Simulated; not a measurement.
The reference is AgRhO₂ (space group R-3m, No. 166; a = 3.053 Å, c = 18.577 Å (hexagonal axes); a cell from a computed database, its experimental status unchecked).

It is then changed as follows: the cell is scaled by 0.9680 in all directions; the atoms relax in the strained cell.

Levels (PAW): PBEsol (420 eV, no spin-orbit coupling); HSE06 (420 eV, no spin-orbit coupling).

The geometry is relaxed with PBEsol.

| Item | Value |
|---|---|
| PBEsol band gap | 0.58 eV |

### Question
How does going to HSE06 change the band gap?

### Answer
The band gap goes up by 1.66 eV, from 0.58 eV to 2.24 eV.

Single points use the geometry relaxed with PBEsol. HSE06 was sampled on its mesh, a few special points and the semilocal edge points, so its gap is an upper bound. No phonon test of stability was made.
